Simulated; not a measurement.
The starting structures come from a database of crystals and need not be the phases stable at ambient conditions.

 Where the default PAW files enter, the runs use the earlier of the program's two default sets.

## Evanescent states of ZnGeP₂ (I-42d, chalcopyrite, not sure to be the ambient phase, 8 atoms a cell, 19.9 Å³ an atom) along the normal of (110)

Calculation: PBEsol (plane waves, PAW).

No gap correction and no spin-orbit coupling.

Energies count from the valence-band top; κ is the least over a 6×6 mesh across the current.

```tsv
E (eV)	κ (1/Å)	where
0.04	0.048	Γ
0.10	0.058	Γ
0.17	0.067	Γ
0.24	0.074	Γ
0.32	___	Γ
0.39	___	Γ
0.46	___	Γ
0.53	___	Γ
0.59	___	Γ
0.67	___	Γ
0.73	___	Γ
0.81	___	Γ
0.88	___	Γ
0.94	0.085	Γ
1.01	0.076	Γ
1.08	0.059	Γ
1.16	0.029	Γ
```

Problem. Some entries are withheld; supply them.

Solution. 
- 0.32, κ (1/Å): 0.079
- 0.39, κ (1/Å): 0.083
- 0.46, κ (1/Å): 0.086
- 0.53, κ (1/Å): 0.089
- 0.59, κ (1/Å): 0.090
- 0.67, κ (1/Å): 0.091
- 0.73, κ (1/Å): 0.091
- 0.81, κ (1/Å): 0.090
- 0.88, κ (1/Å): 0.088
